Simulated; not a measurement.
ZnSe under load (space group I-4m2), r2SCAN with spin-orbit coupling, rigid bands run with an electronic-structure code. Condition of this run: uniaxial stress along [001] of -4 GPa (compression positive) (the target of the relaxation). Band gap 1.56 eV, N_c = 1.11e18 cm⁻³ and N_v = 6.76e18 cm⁻³ at 300 K, conductivity masses along y (a = (0.00, 2.75, 3.02) Å; b = (2.75, 0.00, 3.02) Å; c = (2.75, 2.75, 0.00) Å) of 0.129 mₑ (electrons) and 0.396 mₑ (holes). Take k_BT = 0.02585 eV.

Question: A film of it is 5 nm thick, with its normal along the direction named. Estimate the confinement energies in an infinite well.

Answer: ħ²π²/(2m t²) = 0.376 eV·nm²/(m/mₑ × t²) gives 117 meV for electrons and 38.0 meV for holes, so the gap would widen to about 1.71 eV. Finite barriers and nonparabolic bands lower this, and with several valleys or bands the heaviest mass along the normal sets the lowest level, not this average.

Question: Find the intrinsic carrier density and the intrinsic Fermi level.

Answer: n_i = √(N_c N_v) exp(−E_g/2k_BT) = 2.74e18 × exp(−30.17) = 2.2e5 cm⁻³. The level lies (k_BT/2) ln(N_v/N_c) = 23 meV from mid-gap (positive towards the conduction band). Each 0.1 eV added to the gap lowers n_i by a factor of 6.9.

Question: What thermal injection velocity √(2k_BT/πm) limits a ballistic channel along the direction named?

Answer: 1.50e7 cm/s for electrons and 8.55e6 cm/s for holes, a ratio of √(m_h/m_e) = 1.75, for dilute carriers.

Rigid bands with the computed gap; masses take one relaxation time for all states. Geometry: cell and atoms relaxed with PBEsol.
